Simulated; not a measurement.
A self-consistent single point of AlFe₃ (I4mm, 4 atoms in the cell) with the unnamed code.

Computed with PBEsol, harder PAW files (source: dft) made with PBE (plane waves; the unnamed code).

```yaml
crystal:
  lattice:
    - [0.00000, 2.87270, 2.87270]
    - [2.87270, 0.00000, 2.87270]
    - [2.87270, 2.87270, 0.00000]
  atoms:
    - { symbol: Al, position: [0.00870, 0.00870, 0.99130] }
    - { symbol: Fe, position: [0.50000, 0.50000, 0.50000], spin: 4.0 }
    - { symbol: Fe, position: [0.25000, 0.25000, 0.25000], spin: 4.0 }
    - { symbol: Fe, position: [0.75000, 0.75000, 0.75000], spin: 4.0 }
```
(The spins are starting values, not results.)

Reference input (self-consistent single point, DFT, PBEsol, plane waves, default PAW files made with PBE): basis.ecutwfc = 420 eV; kpoints.mp_grid.grid = 6 6 6; hamiltonian.xc = pbesol; hamiltonian.pseudopotentials = {kind: paw} (the program's default PAW files); magnetization.spin_polarized = true; scf.occupations.method = fermi_dirac; scf.occupations.width = 0.1 eV. This run's input differs from it in these lines:

Unnamed-code input:
```diff
@@ -11,3 +11,3 @@
 basis:
-  ecutwfc: 420.0
+  ecutwfc: 630.0
 kpoints:
@@ -19,2 +19,3 @@
     kind: paw
+    source: dft
 magnetization:
```

The program printed (abridged):

```
SCF iter   1: F=—  HF=-15773.031134 eV  |F-HF|=—  |Δ(HF+E_count)|=         —  Δρ=1.49e-1 (↑1.49e-1 ↓1.12e-1)  dr2=1.01e0  dr2_m=7.23e0  M=6.508 μB ∫|m|=6.841 μB  β_m=0.30  ethr=1.71e-3  ⟨swp⟩=1.0  Hψ=12957  notcnv=0
Mixer restart at iter 1: flushing history
all-band conjugate gradients solve this SCF's bands
preconditioner: auto → Kerker (q_TF=auto, 2.830 Å⁻¹)
spin=Collinear: Kerker preconditioning applied to the charge; magnetization (m = ρ↑ − ρ↓) channel mixes plain (no charge-response kernel on spin).
   [... lines left out ...]
SCF iter  11: F=—  HF=-15771.798518 eV  |F-HF|=—  |Δ(HF+E_count)|=  2.29e-10  Δρ=6.42e-6 (↑1.59e-6 ↓6.42e-6)  dr2=2.26e-8  dr2_m=4.94e-9  M=6.018 μB ∫|m|=6.573 μB  β_m=0.98  ethr=1.77e-10  ⟨swp⟩=2.4  Hψ=3682  notcnv=0  defer=181
SCF iter  12: F=-15771.798518 eV  HF=-15771.798518 eV  |F-HF|=4.90e-8  |Δ(HF+E_count)|=   6.76e-9  Δρ=6.58e-6 (↑2.46e-6 ↓6.58e-6)  dr2=4.72e-8  dr2_m=2.34e-9  M=6.018 μB ∫|m|=6.573 μB  ethr=3.82e-11  ⟨swp⟩=7.9  Hψ=8650  notcnv=0
SCF 1 converged in 12 iterations: F = -15771.798518 eV  dr2 = 4.72e-8
Magnetization: 6.0184 μB (32.5092 up, 26.4908 down)
Absolute magnetization: 6.5726 μB (∫|ρ↑−ρ↓|, with the PAW one-centre terms)
Spin contamination: 0.1253 ħ² per cell (⟨S²⟩ above its minimum at these occupations)
Per-site moments (μB) at R_I (Å): [(-0.07349430666919425, 1.0144632601080092), (2.3943501539314247, 1.0262317896406834), (1.923337059026954, 1.0144632601080092), (1.923337059026954, 1.0144632601080092)]
Free energy (F): -15771.798518 eV
Internal energy: -15771.675699 eV  (E = F + TS)
E sigma→0 (E₀):  -15771.737108 eV
Entropy (-TS):   -0.122820 eV (-30.705 meV/atom)
Fermi energy:    16.869566 eV
--- Forces (eV/Å), atoms counted from 1 ---
  atom   1  Al    -0.00000000     0.00000000    -0.47833657
  atom   2  Fe     0.00000000     0.00000000     0.04774786
   [... lines left out ...]
  atom   4  Fe    -0.00000000     0.00000000     0.21529879
--- Stress (GPa, compression-positive) ---
       -7.436659       0.000000      -0.000000
        0.000000      -7.436659       0.000000
       -0.000000       0.000000      -7.493654
  P = ⅓ Tr σ = -7.4557 GPa (-74.557 kbar)
  The stress holds the Pulay correction. Without it, at fixed plane waves, as pw.x and ABINIT print it: P = -14.9802 GPa
```

The run converged in 12 iterations. Against the reference run the pressure goes from -7.13 to -7.46 GPa, the largest force moves little (0.480 to 0.478 eV/Å) and the size of the net moment stays at 1.50 μB/atom.

The starting cell comes from a database of computed structures (which also holds hypothetical and non-ambient phases and stackings), without a prior relaxation at this level. Its lattice was rescaled by up to half a per cent. One atom was moved a little off its site on purpose. The magnetic order is the one reached from the typed start; others were not searched systematically. The unnamed code's pressure includes its estimate of the finite-basis (Pulay) stress. Without the estimate this run gives -14.98 GPa. The cutoff lies below the one recommended for these files.
